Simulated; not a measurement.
**Several settings converged on a (100) slab of SnO2 (cut from a parent of space group no. 136; 12 atoms in the cell)**

```yaml
crystal:
  lattice:
    - [4.72578, 0.00000, 0.00000]
    - [0.00000, 3.18043, 0.00000]
    - [0.00000, 0.00000, 22.91289]
  atoms:
    - { symbol: Sn, position: [0.00000, 0.00000, 0.44844] }
    - { symbol: Sn, position: [0.50000, 0.50000, 0.34531] }
    - { symbol: O, position: [0.30700, 0.00000, 0.30551] }
    - { symbol: O, position: [0.19300, 0.50000, 0.40863] }
    - { symbol: O, position: [0.80700, 0.50000, 0.48824] }
    - { symbol: O, position: [0.69300, 0.00000, 0.38512] }
    - { symbol: Sn, position: [0.00000, 0.00000, 0.65469] }
    - { symbol: Sn, position: [0.50000, 0.50000, 0.55156] }
    - { symbol: O, position: [0.30700, 0.00000, 0.51176] }
    - { symbol: O, position: [0.19300, 0.50000, 0.61488] }
    - { symbol: O, position: [0.80700, 0.50000, 0.69449] }
    - { symbol: O, position: [0.69300, 0.00000, 0.59137] }
```

Base method: PBE (plane waves, PAW).

Base settings: basis.ecutwfc = 420 eV; kpoints.mp_grid.grid = 3 5 1; hamiltonian.xc = pbe; hamiltonian.pseudopotentials = {kind: paw} (the program's default PAW files); scf.occupations.method = fermi_dirac; scf.occupations.width = 0.01 eV.

The count of work is k-points × plane waves × bands × iterations; it is no time. 

**The vacuum**

The mesh stays at the base's, so the ladder's end is converged at best in this setting alone.

Only quantities that move along the ladder and can be compared are tabulated.

```tsv
vacuum between outermost atoms (Å)	free energy less the last step's (meV/atom)	largest difference of a force vector from the last step's (eV/Å)	gap on the mesh (eV)	count of work / last
3.0	-8.70	0.116	1.328	0.31
4.0	-2.11	0.024	1.432	0.33
5.0	-0.53	0.006	1.457	0.36
6.0	-0.22	0.002	1.469	0.39
7.0	-0.11	0.001	1.474	0.41
8.0	-0.05	0.001	1.475	0.43
10.0	-0.04	0.001	1.476	0.49
12.0	-0.02	0.001	1.476	0.54
14.0	-0.05	0.001	1.476	0.59
17.0	-0.03	0.001	1.476	0.67
20.0	0.02	0.000	1.476	0.74
25.0	-0.02	0.000	1.476	0.87
30.0	0.00	0.000	1.476	1.0
```

Smallest vacuum between outermost atoms (Å) that holds the forces within 0.02 eV/Å of the last step, with all finer ones: 5.0, at 0.36 of the last step's count of work; the step before is off by 0.024 eV/Å.

Smallest vacuum between outermost atoms (Å) that holds the gap on the mesh within 0.02 eV of the last step, with all finer ones: 5.0, at 0.36 of the last step's count of work; the step before is off by 0.044 eV.

Smallest vacuum between outermost atoms (Å) that holds the free energy within 1 meV/atom of the last step, with all finer ones: 5.0, at 0.36 of the last step's count of work; the step before is off by 2.1 meV/atom.

**The plane-wave cutoff**

The mesh stays at the base's, so the ladder's end is converged at best in this setting alone.

Only quantities that move along the ladder and can be compared are tabulated.

```csv
basis.ecutwfc,free energy less the last step's (meV/atom),largest difference of a force vector from the last step's (eV/Å),gap on the mesh (eV),count of work / last
210 eV,4495.29,1.619,1.136,0.16
250 eV,1374.75,0.353,1.399,0.20
295 eV,372.73,0.074,1.436,0.23
355 eV,57.22,0.018,1.469,0.27
420 eV,6.42,0.003,1.476,0.35
505 eV,0.94,0.001,1.477,0.47
630 eV,0.37,0.000,1.477,0.57
840 eV,0.00,0.000,1.477,1.0
```

Coarsest basis.ecutwfc that holds the forces within 0.005 eV/Å of the last step, with all finer ones: 420 eV, at 0.35 of the last step's count of work; the step before is off by 0.018 eV/Å.

Coarsest basis.ecutwfc that holds the gap on the mesh within 0.01 eV of the last step, with all finer ones: 355 eV, at 0.27 of the last step's count of work; the step before is off by 0.041 eV.

Coarsest basis.ecutwfc that holds the free energy within 2 meV/atom of the last step, with all finer ones: 505 eV; the step before is off by 6.4 meV/atom.

On the base run: the starting cell has typed, rounded lattice constants, without a prior relaxation at this level. The slab is cut from that crystal, and its faces are unrelaxed. Its lattice was rescaled by up to half a per cent. Spin polarisation is off, though cut faces can carry moments; a gap of a slab can lie between surface states. In the base run, forces exceed 1 eV/Å.

Left out of this page: 1 run of the series outside the window shown, repeating another row's setting, or not comparable.

Keys are those of the program.
